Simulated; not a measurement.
1T (CdI2-type) FeI2, treated with BLYP (plane waves, PAW).

Run with plane-wave cutoff 520 eV, 18×18×8 k mesh (along the axes of the cell as run), Fermi–Dirac smearing 0.05 eV, spin-polarised with parallel moments, scalar-relativistic PAW data made under PBE.

Computed at the level's own relaxed cell.

Q: What does this level give for the in-plane lattice constant a?

A: 
in-plane lattice constant a: 4.169 Å

Note: the magnetic order was assumed, not searched for or taken from measurement; the cell comes from a level without a dispersion term, which matters for the spacing of layers, chains or molecules; the volume lies 81 % above that of the published cell; the layers hardly bind at this level, so the energy is almost flat against their spacing, and the relaxation merely stopped near c = 11.4 Å, which is no meaningful equilibrium value; functionals without U or exact exchange can leave correlated insulators metallic, so the missing gap need not be real.

Spin–orbit coupling is not included; it can open a gap where bands touch, and shift volumes and moduli.

Computed values are for the static lattice.
